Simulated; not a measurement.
The reference is Li2O2 (space group P6_3/mmc, No. 194; a = 3.1231 Å, c = 7.5647 Å; with O–O pairs, as in a peroxide).

Perturbation: cell and atoms relaxed at a pressure of 0.7 GPa.

Levels (PAW): PBEsol (420 eV, scalar-relativistic without spin-orbit coupling); r2SCAN (500 eV, no spin-orbit coupling); HSE06 (420 eV, no spin-orbit coupling).

One geometry, relaxed with PBEsol, under each level:

| level | band gap | lowest conduction level above the VBM at special points | pressure |
|---|---|---|---|
| PBEsol | 2.21 eV | Γ 2.21 eV; M 3.09 eV; L 3.38 eV; A 3.39 eV | 0.70 GPa |
| r2SCAN | ? | ? | ? |
| HSE06 | 4.53 eV | Γ 4.53 eV; M 5.49 eV; L 5.87 eV | – |

Problem. Give the withheld r2SCAN results.

Solution. 
- r2SCAN, band gap: 2.92 eV
- r2SCAN, lowest conduction level above the VBM at special points: Γ 2.92 eV; M 3.82 eV; L 4.14 eV; A 4.15 eV
- r2SCAN, pressure: 0.60 GPa

Single points use the geometry relaxed with PBEsol. Their cutoffs differ, which shifts pressures a little. HSE06 gaps are upper bounds (no full band path). Load acts through the strain it causes; cell and atoms are relaxed under it. Stability against distortions was not tested.
